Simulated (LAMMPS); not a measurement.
LAMMPS 22 Jul 2025, classical MD, ReaxFF (ffield.reax.ZnOH): a series of growing systems, each on 32 ranks.

* **task**: MD, nve
* **potential**: ReaxFF, ffield.reax.ZnOH
* **shape (slab and sphere leave vacuum in the box)**: bulk
* **temperature**: 300 K
* **steps**: 100
* **timestep**: 0.25 fs
* **neighbor skin**: 2 Å
* **neigh_modify**: every 1 delay 0 check yes
* **thermo**: 100
* **tolerance of fix qeq/reaxff**: 1e-06
* **newton**: on (default)
* **atom_modify sort (bins of 2 Å where set)**: 1000 (default)
* **comm_style**: brick (default)

It runs on a single node (AMD EPYC (Zen 5), 96 cores on 1 socket, no SMT, 12 L3 cache groups; 94 cores' worth of CPU time may be used).

Times are wall-clock medians of two to five runs, from launch to exit, with nothing else on the machine. Processes are pinned to neighbouring cores unless said otherwise. The build: conda-forge: Open MPI, OPENMP and OPT packages, FFTW; another build can shift the numbers. Scratch files lie in a memory file system. A preparatory run goes ahead and isn't timed.

Measured:

```
system           replicate  neighbour list builds  wall time  peak memory
---------------  ---------  ---------------------  ---------  -----------
ZnO, 512 atoms       4×4×4                      0     1.58 s      1.1 GiB
ZnO, 1728 atoms      6×6×6                      0     2.21 s      1.4 GiB
ZnO, 4096 atoms      8×8×8                      0     3.05 s      1.7 GiB
```

Still to run:

```tsv
system	replicate
ZnO, 13824 atoms	12×12×12
ZnO, 32768 atoms	16×16×16
```

How long do the larger ones take, and how steeply does the time grow?

The two largest measured give a power of ln(3.05/2.21) / ln(4096/1728) = 0.37 in the count of atoms; the table sets what it predicts beside the runs.

| system | time by that power | neighbour list builds | wall time | peak memory |
|---|---|---|---|---|
| ZnO, 13824 atoms | 4.8 s | 0 | 5.77 s | 2.7 GiB |
| ZnO, 32768 atoms | 6.6 s | 0 | 10.1 s | 4.1 GiB |

From the smallest system to the largest the time grows as the power 0.4 of the count of atoms; from step to step the powers are 0.3, 0.4, 0.5, 0.6. In the smallest, launch, exit and the like take 0.64 s of the 1.6 s. The largest part is pair forces (Pair) (52 %) in the smallest system and still the same (72 %) in the largest.
